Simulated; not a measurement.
The starting structures come from a database of crystals and need not be the phases stable at ambient conditions.

 Where the default PAW files enter, the runs use the earlier of the program's two default sets.

```
CELL_PARAMETERS angstrom
      5.06052     0.00000     0.00000
      0.00000     5.54135     0.00000
      2.53026     0.00000     4.38254
ATOMIC_POSITIONS crystal
  Si 0.50000 0.66667 0.00000
  Si 0.00000 0.00000 0.50000
  Si 0.50000 0.33333 0.50000
  O  0.20861 0.16667 0.58279
  O  0.41721 0.50000 0.79139
  O  0.20861 0.83333 0.20861
  O  0.79139 0.16667 0.41721
  O  0.58279 0.50000 0.20861
  O  0.79139 0.83333 0.79139
```

Space group of this cell: P6_422. The cell is taken as given.

Calculation: r2SCAN (plane waves, PAW).

The current runs along the normal of the first two printed vectors; no spin-orbit coupling. Scaled by the factor s: all lengths (ions clamped). Meshes 8×6×8 and 6×6 across the current in all rows.

```json
[
 {"s": "0.98", "mean pressure (GPa)": "13.2", "slowest mid-gap decay constant κ (1/Å)": "?"},
 {"s": "1.00", "mean pressure (GPa)": "0.1", "slowest mid-gap decay constant κ (1/Å)": "0.524"},
 {"s": "1.02", "mean pressure (GPa)": "-9.9", "slowest mid-gap decay constant κ (1/Å)": "0.502"}
]
```

Q: Take the slope of the slowest mid-gap decay constant κ against ln s from the two given rows, extrapolate to s = 0.98, and say what the run there gives.

A: Slope = (0.502 − 0.524) / ln 1.02 = -1.11 1/Å. The line gives 0.524 + (-1.11) × ln 0.98 = 0.546 1/Å. The run gives 0.542 1/Å, 0.004 1/Å under the line, 20 % of the predicted step.
